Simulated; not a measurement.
The starting structures come from a database of crystals and need not be the phases stable at ambient conditions.

By LDA and PBEsol, the system below comes out a metal.

Consider the following.

```xyz
3
Lattice="4.1229 0.0000 0.0000 0.0000 5.1389 0.0000 2.0615 0.0000 3.5706" Properties=species:S:1:pos:R:3 pbc="T T T"
Ba     0.0000     0.0000     0.0000
Si     4.1229     2.5694     2.3804
Si     2.0615     2.5694     1.1902
```

Space group of this cell: P6/mmm. The cell is taken as given; by PBEsol its mean pressure is -1.9 GPa.

The current runs along the normal of the first two printed vectors, the (100) plane. All runs by the program, plane waves and PAW, without spin-orbit coupling; the base is PBEsol.

```csv
run,mean pressure (GPa),"G/A, both spins (10¹⁵ S/m²)"
base,-1.9,0.71
all lengths scaled by 0.98,1.3,0.68
all lengths scaled by 1.02,-4.3,0.72
lda in place of pbesol,-3.3,0.72
"lengths across the current scaled by 0.98, ions clamped",0.2,?
"lengths across the current scaled by 1.02, ions clamped",-3.6,0.69
"lengths along the current scaled by 0.97, ions clamped",-0.3,?
"lengths along the current scaled by 1.03, ions clamped",-3.1,0.76
```

### Question
Some entries are withheld; supply them.

### Answer

- lengths across the current scaled by 0.98, ions clamped, G/A, both spins (10¹⁵ S/m²): 0.73
- lengths along the current scaled by 0.97, ions clamped, G/A, both spins (10¹⁵ S/m²): 0.65
